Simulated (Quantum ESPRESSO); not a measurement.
A self-consistent single point of Lu (P1, 4 atoms in the cell) with Quantum ESPRESSO.

Computed with PBE, PSlibrary PAW (PBE) pseudopotentials (plane waves; Quantum ESPRESSO).

```yaml
crystal:
  lattice:
    - [3.49264, 0.00000, 0.00000]
    - [-1.74632, 3.02471, 0.00000]
    - [0.00000, 0.00000, 11.23759]
  atoms:
    - { symbol: Lu, position: [0.99482, 0.00568, 0.99497] }
    - { symbol: Lu, position: [0.00832, 0.01920, 0.49922] }
    - { symbol: Lu, position: [0.32861, 0.65103, 0.25295] }
    - { symbol: Lu, position: [0.66824, 0.32409, 0.75286] }
```

Reference input (self-consistent single point, DFT, PBE, plane waves, PSlibrary PAW (PBE) pseudopotentials): ecutwfc = 50 Ry; ecutrho = 400 Ry; occupations = smearing; smearing = mp; degauss = 0.0073499 Ry; potentials = {Lu: Lu.pbe-spdn-kjpaw_psl.1.0.0.UPF}; K_POINTS = automatic 6 6 2 0 0 0; conv_thr = 1e-09 Ry; mixing_beta = 0.3. This run's input differs from it in these lines:

```diff
@@ -13,5 +13,3 @@
    ecutrho = 400
-   occupations = 'smearing'
-   smearing = 'mp'
-   degauss = 0.0073499
+   occupations = 'tetrahedra_opt'
 /
```

The program printed (abridged):

```
     Self-consistent Calculation

     iteration #  1     ecut=    50.00 Ry     beta= 0.30

     Threshold (ethr) on eigenvalues was too large:
     Diagonalizing with lowered threshold

     total energy              =   -2669.71248591 Ry
     estimated scf accuracy    <       0.07983184 Ry

     iteration #  2     ecut=    50.00 Ry     beta= 0.30

     total energy              =   -2669.67726585 Ry
     estimated scf accuracy    <       1.30652737 Ry

     iteration #  3     ecut=    50.00 Ry     beta= 0.30

     total energy              =   -2669.71990666 Ry
     estimated scf accuracy    <       0.03174568 Ry

   [... 11 blocks of this kind left out ...]

     iteration # 15     ecut=    50.00 Ry     beta= 0.30

     total energy              =   -2669.72186912 Ry
     estimated scf accuracy    <       0.00000001 Ry

     iteration # 16     ecut=    50.00 Ry     beta= 0.30
     End of self-consistent calculation

     the Fermi energy is    10.0273 ev

!    total energy              =   -2669.72186912 Ry
     estimated scf accuracy    <          5.9E-10 Ry

     convergence has been achieved in  16 iterations

     Forces acting on atoms (cartesian axes, Ry/au):

     atom    1 type  1   force =     0.00194444   -0.00230810    0.01091200
     atom    2 type  1   force =     0.00093563   -0.00418286    0.00858331
     atom    3 type  1   force =    -0.00099312    0.00363029   -0.00920848
     atom    4 type  1   force =    -0.00188695    0.00286066   -0.01028683

     Total force =     0.020899     Total SCF correction =     0.000086

          total   stress  (Ry/bohr**3)                   (kbar)     P=       -9.15
  -0.00005974  -0.00000038   0.00000305           -8.79       -0.06        0.45
  -0.00000038  -0.00006140  -0.00000255           -0.06       -9.03       -0.37
   0.00000305  -0.00000255  -0.00006548            0.45       -0.37       -9.63

   JOB DONE.
```

The run converged in 16 iterations. Against the reference run the free energy rises by 9.1 meV/atom, the pressure goes from -0.65 to -0.92 GPa and the largest force goes from 0.377 to 0.291 eV/Å. These differences hold for the 6×6×2 mesh only, which is coarse for a metal: the two occupation schemes should come together as the mesh is made denser. The full log also warns that forces and stresses with tetrahedra are not recommended, and holds: “c_bands:  1 eigenvalues not converged”.

The starting cell was generated: these elements placed on a structure prototype, without a prior relaxation; it need not be a known phase or ordering of this composition. Its atoms were displaced at random from the sites of space group no. 194. Spin-orbit coupling is off.

Cost on one core of a shared machine: roughly 90 s.
